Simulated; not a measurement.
GaN (wurtzite type) under epitaxial strain on (10-10)

In-plane vectors held, the normal and the atoms relaxed at PBE; strains carry about 0.1 % of mesh error. Materials are held in the type named, stable or not.

Levels used, each named beside its values: PBE (plane waves to 420 eV, PAW); r2SCAN (plane waves to 500 eV, PAW); PBE with spin-orbit coupling (plane waves to 420 eV, PAW); HSE06 (plane waves to 420 eV, PAW); HSE06 with spin-orbit coupling (plane waves to 420 eV, PAW). Geometries and values that name no level are of the first. Values not marked SOC have no spin–orbit coupling; PBE gaps are too small against experiment. HSE06 ran on meshes of its own (7×4×4, 6×4×3, 6×4×4, 5×3×3 and others); its edges and gaps are taken over the mesh and over extra points off it, mostly where PBE has its edges.

| in-plane lattice of | strain a1 (%) | strain a2 (%) | strain along the normal (%) | PBE gap (eV) | HSE06 gap (eV) | HSE06+SOC gap (eV) |
|---|---|---|---|---|---|---|
| SiC -3 % | -6.80 | -6.14 | +4.54 | 1.90 | 3.20 | 3.20 |
| SiC -2 % | -5.84 | -5.17 | +3.79 | 1.90 | 3.20 | 3.20 |
| SiC | -3.92 | -3.23 | +2.36 | 1.87 | 3.15 | 3.15 |
| SiC +1 % | -2.96 | -2.26 | +1.70 | 1.84 | 3.10 | 3.11 |
| AlN | -2.73 | -4.30 | ___ | 1.94 | 3.21 | 3.21 |
| GaN -2 % | -2.00 | -2.00 | ___ | 1.84 | 3.10 | 3.10 |
| ZnO -3 % | -1.15 | -2.07 | +0.98 | 1.85 | 3.10 | 3.10 |
| SiC +3 % | -1.04 | -0.33 | +0.46 | 1.73 | 2.97 | 2.97 |
| GaN -1 % | -1.00 | -1.00 | +0.62 | 1.78 | 3.02 | 3.03 |
| ZnO -1 % | +0.89 | -0.05 | -0.30 | 1.65 | 2.88 | 2.88 |
| ZnO | +1.91 | +0.96 | -0.88 | 1.49 | 2.70 | 2.70 |
| GaN +2 % | +2.00 | +2.00 | -1.12 | ___ | 2.58 | 2.58 |
| ZnO +1 % | +2.93 | +1.96 | -1.43 | 1.32 | 2.52 | 2.52 |
| GaN +3 % | +3.00 | +3.00 | -1.65 | 1.21 | 2.40 | 2.40 |

Problem. What belongs in the gaps?

Solution. 
- AlN, strain along the normal (%): +2.30
- GaN +2 %, PBE gap (eV): 1.38
- GaN -2 %, strain along the normal (%): +1.27
